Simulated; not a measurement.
Point defect Sc on the Al site + N vacancy in wurtzite AlN

Method: PBE, PAW (plane waves to 420 eV). The supercell holds 96 host sites (3×2×2 repeats of a cell of 8 atoms), with a 2×2×2 shifted k-point sampling for the final energies. Sites at the start: the Al site; N 1.90 Å away. Finite-size correction: monopole term and site-potential alignment. Dielectric constants: PBE linear response of the host. Host gap at this level: 4.03 eV. Finite-size and sampling errors can reach tenths of an eV here. Levels are measured in PBE's own, too narrow, gap. Spin–orbit coupling is left out. Each state is the lowest found from its start.

Formation energies E_f are given with the Fermi level at the valence-band maximum. Chemical conditions: Al-rich (Δμ(Al) = 0.00 eV, Δμ(N) = -2.74 eV, Δμ(Sc) = -1.81 eV, bounded by Al3Sc (Pm-3m); only phases computed here count, gases as isolated molecules at 0 K); N-rich (Δμ(Al) = -2.74 eV, Δμ(N) = 0.00 eV, Δμ(Sc) = -2.80 eV, bounded by wurtzite Al0.75Sc0.25N, ordered, a metastable alloy; only phases computed here count, gases as isolated molecules at 0 K). Rock-salt ScN, the stable nitride, isn't among these phases; it would hold Δμ(Sc) lower under N-rich conditions, so the N-rich formation energies below are too low. Reference phases: Al: fcc Al, N: N2 molecule in a box, Sc: hcp Sc.

The name describes the start; the neighbours show where the atoms ended.

Charges with a result: +2, +1, 0, −1. Others weren't obtained, and one of them could lie lower, also by skipping a charge.

```
charge         moment (μB)  largest move off a lattice site (Å)  neighbours of the last Sc atom of the defect at the end (Å)  image correction with alignment (eV)  E_f, Al-rich (eV)  E_f, N-rich (eV)  above the lowest spin state (eV)
------  ------------------  -----------------------------------  -----------------------------------------------------------  ------------------------------------  -----------------  ----------------  --------------------------------
+2                     1.0                                 0.52                               N 2.02, N 2.02, N 2.08, N 2.96                                  0.90               0.99              1.97                              0.00
+1      not spin-polarised                                 0.12                               N 2.02, N 2.02, N 2.07, N 2.93                                  0.26               1.23              2.22                              0.00
0                      1.0                                 0.17                                       N 2.06, N 2.09, N 2.10                                  0.00               3.99              4.97                              0.00
−1                     2.0                                 0.24                                       N 2.11, N 2.11, N 2.16                                  0.16               7.27              8.25                              0.00
−1      not spin-polarised                                 0.26                                       N 2.07, N 2.10, N 2.17                                  0.16               7.43              8.42                              0.17
```

Transition levels above the valence-band maximum: ε(+2/+1) = 0.24 eV; ε(+1/0) = 2.76 eV; ε(0/−1) = 3.28 eV. On the lower envelope of the bound states, inside the gap: (+2/+1) at 0.24 eV; (+1/0) at 2.76 eV; (0/−1) at 3.28 eV.

Flagged in the runs: a host whose relaxation on this sampling wasn't shown to rest.

All states together cost very roughly 2.9 core-hours.
